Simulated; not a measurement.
(Si)6/(Ge)6 diamond-type (001) superlattice on Ge +3.0%

A (001) superlattice of 6 double layers of Si and 6 of Ge (both in the diamond type), in-plane lattice that of Ge strained by about +3 %; the cell holds Si12Ge12.

These are PBE (plane waves to 420 eV, PAW) values and carry that method's errors. Spin–orbit coupling is left out; PBE gaps are too small against experiment. Its k-point mesh 8×8×1, Fermi–Dirac width 0.01 eV.

* **period**: 32.11 Å
* **in-plane lattice vector**: 4.200 Å
* **strain of bulk Si held on this lattice, in plane and along the normal**: +8.58 %, then -6.99 %
* **strain of bulk Ge held on this lattice, in plane and along the normal**: +3.10 %, then -2.28 %
* **PBE gap of the superlattice over the mesh and listed points off it**: none (the band edges overlap by about 0.01 eV)

```
CELL_PARAMETERS angstrom
      4.19998     0.00000     0.00000
      0.00000     4.19998     0.00000
      0.00000     0.00000    32.11423
ATOMIC_POSITIONS crystal
  Si 0.00000 0.00000 0.00124
  Si 0.50000 0.00000 0.04073
  Si 0.50000 0.50000 0.08034
  Si 0.00000 0.50000 0.11991
  Si 0.00000 0.00000 0.15945
  Si 0.50000 0.00000 0.19894
  Si 0.50000 0.50000 0.23844
  Si 0.00000 0.50000 0.27793
  Si 0.00000 0.00000 0.31747
  Si 0.50000 0.00000 0.35705
  Si 0.50000 0.50000 0.39665
  Si 0.00000 0.50000 0.43614
  Ge 0.00000 0.00000 0.47772
  Ge 0.50000 0.00000 0.52163
  Ge 0.50000 0.50000 0.56535
  Ge 0.00000 0.50000 0.60916
  Ge 0.00000 0.00000 0.65296
  Ge 0.50000 0.00000 0.69679
  Ge 0.50000 0.50000 0.74059
  Ge 0.00000 0.50000 0.78443
  Ge 0.00000 0.00000 0.82823
  Ge 0.50000 0.00000 0.87203
  Ge 0.50000 0.50000 0.91576
  Ge 0.00000 0.50000 0.95966
```
